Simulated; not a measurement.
Start of a relaxation of rock-salt MgO (1 1 0) on zinc-blende InP (1 1 0) (film strained to the substrate, faces as cut), prepared with a machine-learned potential:

```
CELL_PARAMETERS angstrom
      4.21436     0.00000    -0.00116
      4.21436     5.96000     0.02617
     -0.00715     0.63827    29.65471
ATOMIC_POSITIONS crystal
  In 0.87733 0.04300 0.10536
  In 0.92513 0.56069 0.03625
  In 0.84282 0.98732 0.24805
  In 0.85614 0.50959 0.17576
  In 0.89175 0.97438 0.39135
  In 0.85216 0.47771 0.31985
  In 0.03334 0.94981 0.53013
  In 0.95315 0.47294 0.46183
  P  0.65785 0.32570 0.04021
  P  0.63363 0.78950 0.10845
  P  0.60647 0.26088 0.17921
  P  0.59473 0.73796 0.24870
  P  0.60406 0.22805 0.31950
  P  0.64254 0.72454 0.38990
  P  0.70776 0.21901 0.46134
  P  0.76536 0.71543 0.53052
  Mg 0.27640 0.72968 0.65449
  Mg 0.76814 0.23782 0.65438
  Mg 0.51370 0.98584 0.60755
  Mg 0.01566 0.48990 0.60509
  Mg 0.79069 0.21973 0.75796
  Mg 0.29051 0.72004 0.75794
  Mg 0.03286 0.47610 0.70718
  Mg 0.53209 0.97699 0.70760
  Mg 0.30420 0.70540 0.86009
  Mg 0.80445 0.20495 0.86037
  Mg 0.54800 0.96262 0.80968
  Mg 0.04798 0.46258 0.80965
  Mg 0.82052 0.18774 0.96124
  Mg 0.31706 0.68542 0.96112
  Mg 0.06379 0.44375 0.91315
  Mg 0.55769 0.94995 0.91353
  O  0.00864 0.99350 0.60590
  O  0.51628 0.48911 0.60887
  O  0.77120 0.73501 0.65693
  O  0.27537 0.23052 0.65617
  O  0.53251 0.47636 0.70854
  O  0.03219 0.97667 0.70731
  O  0.29066 0.21965 0.75846
  O  0.79064 0.71982 0.75869
  O  0.04768 0.96283 0.80939
  O  0.54782 0.46258 0.80968
  O  0.80347 0.70603 0.86087
  O  0.30424 0.20509 0.85966
  O  0.55753 0.45000 0.91128
  O  0.06399 0.94357 0.91207
  O  0.31724 0.19029 0.95867
  O  0.81539 0.68782 0.96375
```

These are PBE (plane waves to 420 eV, PAW) values and carry that method's errors. No spin–orbit coupling; the runs are not spin-polarised. Its k-point mesh 7×4×1, Fermi–Dirac width 0.05 eV.

Held fixed: cell quantities a, b, gamma; free forces relaxed under 0.04 eV/Å.

Problem. What does it relax into, and how much energy is released?

Solution. The energy falls by 0.838 eV, and the end has space group P1.

```
CELL_PARAMETERS angstrom
      4.21436    -0.00001    -0.00005
      4.21437     5.95927     0.09636
      0.00064     0.98208    29.61792
ATOMIC_POSITIONS crystal
  In 0.87237 0.10031 0.10808
  In 0.89025 0.58188 0.03924
  In 0.90395 0.06948 0.24917
  In 0.88492 0.58832 0.17631
  In 0.93852 0.03459 0.39179
  In 0.92134 0.55201 0.31890
  In 0.01229 0.95983 0.52885
  In 0.95978 0.51253 0.45998
  P  0.61718 0.35497 0.03603
  P  0.61788 0.85480 0.10455
  P  0.63554 0.33769 0.17817
  P  0.65360 0.81982 0.24781
  P  0.67165 0.30169 0.32033
  P  0.68825 0.78485 0.38996
  P  0.70706 0.26525 0.46361
  P  0.74088 0.73124 0.53208
  Mg 0.25747 0.71451 0.65524
  Mg 0.74713 0.22485 0.65446
  Mg 0.49905 0.97305 0.60994
  Mg 0.98521 0.48678 0.60730
  Mg 0.77769 0.19422 0.75814
  Mg 0.27817 0.69374 0.75823
  Mg 0.01589 0.45603 0.70801
  Mg 0.51511 0.95682 0.70817
  Mg 0.30272 0.66920 0.85990
  Mg 0.80326 0.16865 0.86001
  Mg 0.54068 0.93122 0.80991
  Mg 0.04074 0.43115 0.80982
  Mg 0.82264 0.14926 0.96072
  Mg 0.33502 0.63702 0.95816
  Mg 0.07124 0.40069 0.91282
  Mg 0.56139 0.91056 0.91357
  O  0.98154 0.99051 0.60393
  O  0.49091 0.48095 0.60955
  O  0.75046 0.72149 0.65700
  O  0.25570 0.21626 0.65521
  O  0.51576 0.45616 0.70853
  O  0.01512 0.95678 0.70673
  O  0.27847 0.19343 0.75819
  O  0.77751 0.69440 0.75874
  O  0.04100 0.93089 0.80955
  O  0.54027 0.43163 0.80963
  O  0.80316 0.66874 0.86140
  O  0.30330 0.16863 0.85945
  O  0.56328 0.40864 0.91112
  O  0.06958 0.90237 0.91279
  O  0.32728 0.14458 0.95845
  O  0.82062 0.65138 0.96422
```
